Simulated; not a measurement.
Step 2 of the relaxation of Ta on the N site in TaN (P-6m2), charge 0: positions (Å) and forces (eV/Å). All values below come from PBE, PAW (plane waves to 420 eV). 4×4×3 shifted k-points, no spin polarisation. The relaxation began from host sites. No random moves were made, so the site's symmetry is held.

```
96
Lattice="8.8501 0.0000 0.0000 0.0000 10.2192 0.0000 0.0000 0.0000 11.5910" Properties=species:S:1:pos:R:3:forces:R:3 pbc="T T T"
Ta     0.0000    -0.0094     1.4537    0.0000    0.2255   -0.1524
Ta     1.6128     2.4770     1.5697    0.1561   -0.1616   -0.5291
Ta     0.0000     3.4041     0.0000    0.0000   -0.3733    0.0000
N      1.4990     0.8250     0.0000    0.2101   -0.2345    0.0000
Ta     0.0000    -0.0074     4.3539    0.0000   -0.0570   -0.0115
Ta     1.4772     2.5534     4.3532   -0.2475    0.1304    0.6009
N      0.0000     3.4057     2.9208    0.0000    0.0101    0.5407
N      1.4769     0.8119     2.9269   -0.0324   -0.1083    0.2146
Ta     0.0000    -0.0074     7.2372    0.0000   -0.0570    0.0115
Ta     1.4772     2.5534     7.2378   -0.2475    0.1304   -0.6009
N      0.0000     3.4069     5.7955    0.0000    0.0012    0.0000
N      1.4774     0.8494     5.7955    0.0276   -0.0541    0.0000
Ta     0.0000    -0.0094    10.1374    0.0000    0.2255    0.1524
Ta     1.6128     2.4770    10.0213    0.1561   -0.1616    0.5291
N      0.0000     3.4057     8.6703    0.0000    0.0101   -0.5407
N      1.4769     0.8119     8.6641   -0.0324   -0.1083   -0.2146
Ta     0.0000     5.2680     1.5681    0.0000    0.3807   -0.5770
Ta     1.4832     7.6770     1.4549    0.2052    0.2850   -0.2300
N      0.0000     8.5110     0.0000    0.0000    0.1446    0.0000
N      1.4844     5.9980     0.0000    0.1109    0.3046    0.0000
Ta     0.0000     5.1132     4.3526    0.0000   -0.2625    0.6045
Ta     1.4774     7.6695     4.3509    0.0457   -0.0549    0.0742
N      0.0000     8.5134     2.8991    0.0000    0.0808    0.0631
N      1.5071     5.9828     2.9273    0.1346    0.0163    0.2152
Ta     0.0000     5.1132     7.2384    0.0000   -0.2625   -0.6045
Ta     1.4774     7.6695     7.2401    0.0457   -0.0549   -0.0742
N      0.0000     8.5139     5.7955    0.0000    0.0513    0.0000
N      1.4754     5.9645     5.7955    0.0334    0.0629    0.0000
Ta     0.0000     5.2680    10.0230    0.0000    0.3807    0.5770
Ta     1.4832     7.6770    10.1362    0.2052    0.2850    0.2300
N      0.0000     8.5134     8.6919    0.0000    0.0808   -0.0631
N      1.5071     5.9828     8.6638    0.1346    0.0163   -0.2152
Ta     2.9577    -0.0117     1.4542    0.1763   -0.3568   -0.2088
Ta     4.4251     2.5572     1.4592    0.0000   -0.0489   -0.3928
N      2.9820     3.3972     0.0000    0.2219   -0.0562    0.0000
N      4.4251     0.8540     0.0000    0.0000   -0.1822    0.0000
Ta     2.9538    -0.0052     4.3509   -0.0153   -0.0008    0.0575
Ta     4.4251     2.5523     4.3547    0.0000    0.0483    0.1303
N      2.9817     3.4248     2.9300    0.0367    0.1041    0.2398
N      4.4251     0.8514     2.8996    0.0000   -0.0856    0.2000
Ta     2.9538    -0.0052     7.2401   -0.0153   -0.0008   -0.0575
Ta     4.4251     2.5523     7.2363    0.0000    0.0483   -0.1303
N      2.9508     3.4063     5.7955    0.0543    0.0074    0.0000
N      4.4251     0.8498     5.7955    0.0000   -0.0344    0.0000
Ta     2.9577    -0.0117    10.1369    0.1763   -0.3568    0.2088
Ta     4.4251     2.5572    10.1319    0.0000   -0.0489    0.3928
N      2.9817     3.4248     8.6610    0.0367    0.1041   -0.2398
N      4.4251     0.8514     8.6914    0.0000   -0.0856   -0.2000
Ta     2.9537     5.1121     1.4550   -0.1188    0.0333   -0.1717
Ta     4.4251     7.6633     1.4503    0.0000   -0.0237   -0.0327
N      2.9534     8.5154     0.0000    0.0917   -0.0137    0.0000
N      4.4251     5.9641     0.0000    0.0000    0.0397    0.0000
Ta     2.9564     5.1149     4.3540   -0.0017    0.0374    0.0075
Ta     4.4251     7.6641     4.3470    0.0000    0.0456    0.0530
N      2.9533     8.5156     2.9014    0.0453   -0.0047    0.0441
N      4.4251     5.9632     2.8976    0.0000    0.0259   -0.0705
Ta     2.9564     5.1149     7.2370   -0.0017    0.0374   -0.0075
Ta     4.4251     7.6641     7.2440    0.0000    0.0456   -0.0530
N      2.9527     8.5154     5.7955    0.0053   -0.0143    0.0000
N      4.4251     5.9648     5.7955    0.0000   -0.0078    0.0000
Ta     2.9537     5.1121    10.1360   -0.1188    0.0333    0.1717
Ta     4.4251     7.6633    10.1407    0.0000   -0.0237    0.0327
N      2.9533     8.5156     8.6897    0.0453   -0.0047   -0.0441
N      4.4251     5.9632     8.6934    0.0000    0.0259    0.0705
Ta     5.8924    -0.0117     1.4542   -0.1763   -0.3568   -0.2088
Ta     7.2374     2.4770     1.5697   -0.1561   -0.1616   -0.5291
N      5.8682     3.3972     0.0000   -0.2219   -0.0562    0.0000
N      7.3511     0.8250     0.0000   -0.2101   -0.2345    0.0000
Ta     5.8963    -0.0052     4.3509    0.0153   -0.0008    0.0575
Ta     7.3730     2.5534     4.3532    0.2475    0.1304    0.6009
N      5.8684     3.4248     2.9300   -0.0367    0.1041    0.2398
N      7.3733     0.8119     2.9269    0.0324   -0.1083    0.2146
Ta     5.8963    -0.0052     7.2401    0.0153   -0.0008   -0.0575
Ta     7.3730     2.5534     7.2378    0.2475    0.1304   -0.6009
N      5.8994     3.4063     5.7955   -0.0543    0.0074    0.0000
N      7.3727     0.8494     5.7955   -0.0276   -0.0541    0.0000
Ta     5.8924    -0.0117    10.1369   -0.1763   -0.3568    0.2088
Ta     7.2374     2.4770    10.0213   -0.1561   -0.1616    0.5291
N      5.8684     3.4248     8.6610   -0.0367    0.1041   -0.2398
N      7.3733     0.8119     8.6641    0.0324   -0.1083   -0.2146
Ta     5.8964     5.1121     1.4550    0.1188    0.0333   -0.1717
Ta     7.3670     7.6770     1.4549   -0.2052    0.2850   -0.2300
N      5.8967     8.5154     0.0000   -0.0917   -0.0137    0.0000
N      7.3657     5.9980     0.0000   -0.1109    0.3046    0.0000
Ta     5.8937     5.1149     4.3540    0.0017    0.0374    0.0075
Ta     7.3727     7.6695     4.3509   -0.0457   -0.0549    0.0742
N      5.8968     8.5156     2.9014   -0.0453   -0.0047    0.0441
N      7.3430     5.9828     2.9273   -0.1346    0.0163    0.2152
Ta     5.8937     5.1149     7.2370    0.0017    0.0374   -0.0075
Ta     7.3727     7.6695     7.2401   -0.0457   -0.0549   -0.0742
N      5.8975     8.5154     5.7955   -0.0053   -0.0143    0.0000
N      7.3747     5.9645     5.7955   -0.0334    0.0629    0.0000
Ta     5.8964     5.1121    10.1360    0.1188    0.0333    0.1717
Ta     7.3670     7.6770    10.1362   -0.2052    0.2850    0.2300
N      5.8968     8.5156     8.6897   -0.0453   -0.0047   -0.0441
N      7.3430     5.9828     8.6638   -0.1346    0.0163   -0.2152
```

The cell's energy here lies 2.91 eV above the relaxed end, reached after 12 steps.
